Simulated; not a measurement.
**A computed series for ZrN: thickness series**

Take ZrN in the rock salt structure (space group Fm-3m, No. 225; a = 4.586 Å) as the base. Axes: x, y, z lie along the cube axes.

Free-standing slabs normal to the z axis with 15 Å of vacuum; in-plane cell held at bulk.

Calculations: unnamed code, r2SCAN, PAW, cutoff 500 eV, no SOC.

Notes on the quantities. layer's space group: with vacuum; excess energy per area of both faces: slab less bulk energy over the cell's area: twice a surface energy (uncertain by up to 0.2 J/m²).

| case | layer's space group | excess energy per area of both faces | thickness between the outermost nuclei |
|---|---|---|---|
| 1 layer | P4/mmm (No. 123) | 3.92 J/m² | – |
| 2 layers | P4/nmm (No. 129) | 3.2 J/m² | 2.34 Å |
| 3 layers | P4/mmm (No. 123) | 3.1 J/m² | 4.74 Å |
| 4 layers | P4/nmm (No. 129) | 3.2 J/m² | 6.93 Å |
| 5 layers | P4/mmm (No. 123) | 3.1 J/m² | 9.29 Å |
| 6 layers | P4/nmm (No. 129) | 3.1 J/m² | 11.56 Å |
| 7 layers | P4/mmm (No. 123) | 3.2 J/m² | 13.85 Å |

The excess energy carries the mismatch between the slab's and the bulk's meshes. Relaxations can't break the symmetry they start with, and stability was not tested.
